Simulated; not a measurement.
The (110) surface of germanium (in the relaxation the two Cl atoms on top came to differ in height by 0.4 Å), Ga on one of 2 atoms of the third shell, Cl on every dangling bond (bottom of the slab: built like the top, H on every dangling bond, free)

Method: PBE (plane waves to 420 eV, PAW).

Set-up: 18 atoms, 15.5 Å thick at the start with caps and adatoms; mesh 7x5x1; 0.025 eV smearing; dipole correction on; 2 atoms held, the rest relaxed; start symmetry kept, larger cells not searched; spin-polarised, no spin-orbit, no U. The slab shows no gap on its mesh. The starting moment vanished. In PBE it is, or lies within 0.01 eV a 1x1 cell of, the lowest of the 2 structures of its composition computed so far; larger cells were not tried.

```json
{
 "work_function_of_the_top_face": "6.44 eV",
 "energy_released_by_relaxation": "0.098 eV",
 "cost": "very roughly 30 core-minutes"
}
```
